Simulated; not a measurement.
Base system: V2O3 in the corundum structure (space group R-3c, No. 167; a = 4.975 Å, c = 14.013 Å (hexagonal axes); ferromagnetic).

Modification: Ga takes the place of V on all its sites; the structure is relaxed again.

Method: Kohn–Sham DFT with the r2SCAN functional, run with PAW and 500 eV plane waves, scalar-relativistic without spin-orbit coupling, earlier PAW set.

Task: Give the band edges at the high-symmetry points of the new zone, measured from its valence-band maximum.

Result: 
| point | valence edge (eV) | conduction edge (eV) |
|---|---|---|
| Γ | -0.25 | 3.57 |
| T | -0.30 | 6.66 |
| H₂ | -0.34 | 7.55 |
| H₀ | -0.34 | 7.55 |
| L | -0.15 | 7.24 |
| S₀ | -0.17 | 7.34 |
| S₂ | -0.17 | 7.34 |
| F | -0.14 | 7.39 |

The gap is 3.57 eV, indirect, Γ–S₀ (50 % along) → Γ.

Other magnetic orders, which the real material may have, were not ruled out. Stability against distortions was not tested. No Hubbard U is applied, and correlation can decide whether such a compound is a metal.
